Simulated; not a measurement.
The parent structure is W in the bcc (W type) structure (space group Im-3m, No. 229; a = 3.184 Å; relaxed with 0.1 eV smearing). Axes: x, y, z lie along the cube axes.

All numbers come from PBE, no SOC.

The change: uniaxial strain ε_zz = +1.50 %, all other strain components held at zero, atoms relaxed at fixed cell.

Task: Predict the stress tensor and what it implies for the stiffness.

Result: Stress of the strained cell less that of the base (GPa, compression positive):
```
   -2.9     0.0     0.0
    0.0    -2.9     0.0
    0.0     0.0    -7.3
```

Then −Δσ_ii/ε with ε = 0.0150 gives secant stiffness values (nonlinear terms included at this strain): C33 ≈ 484 GPa, C13 ≈ 192 GPa and C23 ≈ 192 GPa.

As a check, the harmonic strain energy −½ V₀ Δσ:ε is 5.5 meV/atom; the computed energy rise is 5.6 meV/atom.

Whether these cells are dynamically stable was not tested. The final runs are not spin-polarised.
